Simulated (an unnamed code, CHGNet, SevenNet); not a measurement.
## How the equilibrium lattice constant a of Ru (Fm-3m, No. 225, 1 atom in the cell; start COD 1534914; another form than the element's usual one) moves with the method

No measured value is used here.

```json
[
 {"level (code)": "CHGNet 0.3.0", "value (Å)": "3.823"},
 {"level (code)": "CHGNet-r²SCAN", "value (Å)": "3.791"},
 {"level (code)": "SevenNet-0", "value (Å)": "3.821"},
 {"level (code)": "LDA (unnamed code)", "value (Å)": "3.746"},
 {"level (code)": "PBE (unnamed code)", "value (Å)": "3.810"},
 {"level (code)": "PBEsol (unnamed code)", "value (Å)": "3.769"},
 {"level (code)": "PBE-D3(BJ) (unnamed code)", "value (Å)": "3.780"},
 {"level (code)": "r²SCAN (unnamed code)", "value (Å)": "3.787"},
 {"level (code)": "r²SCAN+rVV10 (unnamed code)", "value (Å)": "3.777"}
]
```

CHGNet 0.3.0, CHGNet-r²SCAN, SevenNet-0, LDA, PBE, PBEsol, PBE-D3(BJ), r²SCAN, r²SCAN+rVV10: the relaxation could not lower the start's symmetry, so the cell can be a saddle point above a distorted one. Cutoffs differ between the levels. The unnamed code's density-functional and Hartree–Fock values are scalar-relativistic unless marked +SOC, with PAW data made under PBE.

Machine-learned potentials (CHGNet 0.3.0, CHGNet-r²SCAN, SevenNet-0) are trained on DFT data: a solid inside that data is no test of them.

The unnamed code is a quantum-chemistry and plane-wave program.
